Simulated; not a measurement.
Defect: interstitial Na in theta Al2O3, charge state +1. The step: Na moves alone to another site; the atom moves 1.69 Å along (-0.05, 0.50, -0.13) of the unit cell; the moving atom starts with neighbours 2 Al at 2.38; O at 1.94, 2 O at 2.09, 2 O at 2.40 Å and ends with 2 Al at 2.38; O at 1.94, 2 O at 2.09, 2 O at 2.40 Å. A PBE band (plane-wave PAW, the Γ point alone, 120 host sites, 17 SCF runs with any check of the saddle's order, static, no finite-size correction) gives a forward barrier of 0.34 eV. The saddle point's order was not checked, and it lies on a symmetry element of the cell, where a band can be held. The host's phase is taken as given; its stability against other phases was not computed. The charge state is imposed; whether it is stable for some Fermi level was not computed. Sites that were not tried may lie lower.

Single points at the band's start and saddle point can refine it. Rough cost of one point, in units of the band's mean SCF on the same machine:

| Level | Cost of one point |
|---|---|
| PBE, a 2×2×2 k-point mesh shifted by half a step | about 7 |
| r2SCAN at 500 eV, the Γ point alone | about 3 |

Problem. Which of these move the barrier by more than 0.1 eV, and how far does each move it?

Solution. Not one does. PBE, a 2×2×2 k-point mesh shifted by half a step: 0.00 eV; r2SCAN at 500 eV, the Γ point alone: +0.04 eV. Each functional is compared with PBE at the same k-points.

The program is an electronic-structure code.
